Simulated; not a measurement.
Surface: Si(100) surface of dimers buckled in the p(2x2) pattern, one row of 4 dimers, 5 layers, bottom layer H-capped and fixed; cell 7.7 x 15.3 Å; about 6 Å thick over the host's atoms, 24 atoms held; the lower dihydride is canted and the layers over it are shifted sideways by a few tenths of an Å, alike in all states. Level of theory: PBE-D3(BJ) (plane waves to 420 eV, PAW). Sampling: 2x1x1 k points. The slab states were run without spin polarisation. No spin-orbit coupling. A thicker slab, a larger cell or a denser mesh can move such energies by a tenth of an eV or more. No zero-point or entropy terms are included. Each state was relaxed from one prepared geometry.

One InCl3 a cell is brought to Si(100) with buckled dimers. Relaxed result near the molecule:

```
atom     x (Å)   y (Å)   z (Å)
------  ------  ------  ------
Si(28)   1.764   8.366   7.458
Si(29)   1.856  12.109   7.492
Si(30)  -3.466   8.351   7.481
In(a0)   0.666   9.021   9.706
Cl(a1)  -2.601   8.359   9.434
Cl(a2)   0.775  11.732   9.418
Cl(a3)   0.085   8.996  11.965
```

### Question
What is the energy change on arrival against the free InCl3 and the slab before, and how much of it is dispersion?

### Answer
-3.42 eV (negative: bound); the D3 term gives -0.50 eV of it. Bonds to the surface: Si(28)-In(a0) 2.59 Å, Si(29)-Cl(a2) 2.24 Å, Si(30)-Cl(a1) 2.14 Å. A bond of the molecule or of the site has already stretched, broken or formed on arrival.

Here InCl3 is the monomer.
